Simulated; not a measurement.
# Na with two functionals

Base system: Na in the bcc (W type) structure (space group Im-3m, No. 229; a = 4.197 Å).

(Cell as relaxed with PBE.)

Levels (PAW): PBE (420 eV, no spin-orbit coupling); r2SCAN (500 eV, no spin-orbit coupling).

Each level relaxes its own structure.

| quantity | PBE | r2SCAN |
|---|---|---|
| volume per atom | 36.95 Å³ | ___ |
| lattice parameter a | 4.197 Å | ___ |
| band gap | zero | ___ |

Question: Given the PBE results, estimate those of r2SCAN.

Answer: 
- volume per atom, r2SCAN: 37.63 Å³
- lattice parameter a, r2SCAN: 4.222 Å
- band gap, r2SCAN: zero

PBE's volume per atom lies 0.68 Å³ below r2SCAN's (1.8 %); PBE's lattice parameter a lies 0.025 Å below r2SCAN's (0.6 %); the two agree on the band gap. Neither level is exact; r2SCAN is the comparison here, not a measurement.

Stability against distortions was not tested.
